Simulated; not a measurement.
The structure below was relaxed with plane-wave PAW DFT at the PBE-D3(BJ) level (unnamed code 420 eV), without spin-orbit coupling, earlier PAW set.

```
AsSe
1.0
    1.98474    -5.34709     0.00000
    1.98474     5.34709     0.00000
    0.00000     0.00000     3.94408
As Se
2 2
Cartesian
  1.98474  -3.98535   0.98602
  1.98474   3.98535   2.95806
  1.98474  -1.48100   0.98602
  1.98474   1.48100   2.95806
```

Q: Find the space group and the Wyckoff positions.

A: Space group Cmcm (No. 63); a = 3.9695 Å, b = 10.6942 Å, c = 3.9441 Å, α = 90.00°, β = 90.00°, γ = 90.00°

```tsv
atom	site	symmetry	x	y	z
As	4c	m2m	0.0000	0.1273	0.7500
Se	4c	m2m	0.0000	0.6385	0.2500
```

Q: Describe the coordination.

A: The crystal has 8 atoms in its conventional cell. Lattice parameters: a = 3.969 Å, b = 10.694 Å, c = 3.944 Å, α = β = γ = 90.00°. As is surrounded by 1 Se at 2.504 Å and 4 Se at 2.800 Å (square pyramidal). Se is surrounded by 1 As at 2.504 Å and 4 As at 2.800 Å (square pyramidal). (Neighbours: up to the widest gap in distance over summed covalent radii, below 1.35, at either atom.)

Stability against distortions was not tested. The final runs are not spin-polarised. The cell was made from GeSe by this change: Ge → As; the result is a hypothetical phase, not in the database extracts checked.
